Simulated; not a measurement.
**SnS (F-43m, No. 216; start mp-10013; another space group than a measured phase of this formula)**

Calculation: HSE06 form with 10 % exact exchange (plane waves, PAW).

Numerical settings: plane-wave cutoff 460 eV, 8×8×8 k mesh, Fermi–Dirac smearing 0.01 eV, scalar-relativistic PAW data made under PBE.

Cell (relaxed with PBEsol):

Space group F-43m (No. 216); a = 6.419 Å, b = 6.419 Å, c = 6.419 Å, α = 90.00°, β = 90.00°, γ = 90.00°

| atom | site | symmetry | x | y | z |
|---|---|---|---|---|---|
| Sn | 4a | -43m | 0.0000 | 0.0000 | 0.0000 |
| S | 4d | -43m | 0.7500 | 0.7500 | 0.7500 |
(The calculation used a cell of 2 atoms; values per cell refer to that cell.)

```json
{
 "band_gap": "0.13 eV (on the SCF k mesh)",
 "smallest_direct_gap_on_the_k_points_sampled": "0.80 eV",
 "direct gap at Γ": "4.71 eV"
}
```

Note: cell and atoms aren't relaxed at this level (pressure 1.7 GPa).

Spin–orbit coupling is not included; it can close a gap this small.

Computed values are for the static lattice.

Computing time: around 4 core-minutes (rough).

A start named mp-… is a Materials Project structure, which can be a computed phase never made.
